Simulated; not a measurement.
## BeO, point defects

The parent structure is a 16-atom supercell of BeO in the wurtzite structure (space group P6_3mc, No. 186; a = 2.712 Å, c = 4.405 Å) at its relaxed geometry.

One neutral defect a cell, atoms relaxed at fixed cell.

Method: PBE, no spin-orbit coupling.

```csv
variant,pressure,largest displacement of a host atom from its site in the perfect cell
perfect supercell,0.0 GPa,–
C on a O site,9.3 GPa,0.20 Å
"B on a Be site, symmetric start",2.3 GPa,0.21 Å
Te on a O site,51.5 GPa,0.76 Å
O vacancy,-3.3 GPa,0.03 Å
```

Other magnetic orders, which the real material may have, were not ruled out. The cell is small, so the values are those of an ordered compound at a high defect concentration; dilute-limit values will differ. The mesh was chosen for an insulator and is coarse for the gapless case. Defects with a symmetric start kept the site's symmetry and may sit on a saddle; the others started slightly shaken. Starting moments died away, wholly or in part, for B on a Be site, Te on a O site and O vacancy; another magnetic solution may exist.
